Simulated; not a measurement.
**Smallest direct gap on the k points sampled of spinel MgAl₂O₄ at several levels of theory**

No measured value is used here.

```
level (code)          value (eV)
--------------------  ----------
LDA                5.34
PBE                   …
r²SCAN             6.24
HSE06              7.22
G0W0@PBEsol        8.29
```

**Question.** Fill in the missing entries.

**Answer.** 
- PBE, value (eV): 5.45

Computed values are for a static lattice.  Values are at the measured cell. Cutoffs and k meshes differ between the levels. The program's density-functional and Hartree–Fock values are scalar-relativistic unless marked +SOC, with PAW data made under PBE.
